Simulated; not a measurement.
Results of r²SCAN0 (plane waves, PAW) for antifluorite Rb2S.

Numerical settings: plane-wave cutoff 520 eV, 6×6×6 k mesh, Fermi–Dirac smearing 0.01 eV, scalar-relativistic PAW data made under PBE.

Cell (relaxed at this level):

Space group Fm-3m (No. 225); a = b = c = 7.746 Å, α = β = γ = 90.00°

| atom | site | symmetry | x | y | z |
|---|---|---|---|---|---|
| Rb | 8c | -43m | 0.2500 | 0.2500 | 0.2500 |
| S | 4a | m-3m | 0.0000 | 0.0000 | 0.0000 |
(The calculation used a cell of 3 atoms; values per cell refer to that cell.)

Q: Give the computed bulk modulus, band gap, smallest direct gap on the k points sampled and pressure derivative B′ of the bulk modulus.

A: 
* **bulk modulus**: 18.2 GPa
* **band gap**: 3.77 eV (on the SCF k mesh)
* **smallest direct gap on the k points sampled**: 4.17 eV
* **pressure derivative B′ of the bulk modulus**: 4.5

Spin–orbit coupling is not included.

Static lattice: no zero-point or thermal effects.

Cost on a shared machine: very roughly 24 core-minutes.
